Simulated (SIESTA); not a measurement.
Band structure of a sheet of W₂C (3 atoms in the cell).

```
W2C
1.0
    3.12568     0.00000     0.00000
   -1.56284     2.70691     0.00000
    0.00000     0.00000    16.54135
C W
1 2
Direct
  0.00303   0.99564   0.50009
  0.32789   0.67911   0.57778
  0.66907   0.32524   0.42213
```

Method: SIESTA 5.4.2 with GGA PBE, numerical atomic orbitals DZP, PseudoDojo PBE standard norm-conserving potentials (rewritten from UPF to PSML).

Settings: XC.functional = GGA; XC.authors = PBE; potentials = PseudoDojo PBE standard; PAO.BasisSize = DZP; PAO.EnergyShift = 0.01 Ry; MeshCutoff = 300 Ry; kgrid.MonkhorstPack = 6 6 1; OccupationFunction = FD; ElectronicTemperature = 1160.45 K; MaxSCFIterations = 150; SCF.Mixer.Method = Pulay; SCF.Mixer.Weight = 0.1; SCF.Mixer.History = 8; SCF.DM.Tolerance = 1.0E-04.

The starting cell was generated: these elements placed on a structure prototype, without a prior relaxation; it need not be a known phase or ordering of this composition. Its atoms were displaced at random. Spin-orbit coupling is off. Spin polarisation is off. Values carry the incompleteness of an atom-centred basis.

Levels in eV from the Fermi level, bands 13 to 18:
```json
[
 {"point": "Γ", "13": "-2.56", "14": "-1.06", "15": "-0.97", "16": "-0.80", "17": "-0.77", "18": "0.28"},
 {"point": "M", "13": "-3.74", "14": "-0.46", "15": "-0.43", "16": "0.86", "17": "0.95", "18": "1.27"},
 {"point": "K", "13": "-1.56", "14": "-1.52", "15": "-1.44", "16": "-0.48", "17": "1.12", "18": "1.20"}
]
```

Bands cross the Fermi level along this path, so the cell is metallic at this level.

Higher empty bands are left out: an atom-centred basis made for the valence describes them poorly.
